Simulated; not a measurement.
Take TeO$_{2}$ (space group P4_12_12, No. 92; a = 4.837 Å, c = 7.469 Å) as the base.

Computed with PBEsol, no spin-orbit coupling.

One change was made to it. Results:

```json
[
 {"quantity": "c/a ratio", "base": "1.544", "after": "1.574"},
 {"quantity": "lattice parameter a", "base": "9.140 bohr", "after": "8.742 bohr"}
]
```

Problem. What was done to the base?
A) pressure 0.3 GPa
B) pressure 0.7 GPa
C) pressure 7.5 GPa
D) pressure 1.5 GPa
E) pressure −1 GPa

Solution. C, pressure 7.5 GPa. For comparison, the lattice parameter a in the other runs: pressure 0.3 GPa gives 9.116 bohr; pressure 1.5 GPa gives 9.030 bohr; pressure −1 GPa gives 9.230 bohr; pressure 0.7 GPa gives 9.086 bohr.

Load acts through the strain it causes; cell and atoms are relaxed under it. No phonon test of stability was made. No other phases were tried under pressure.
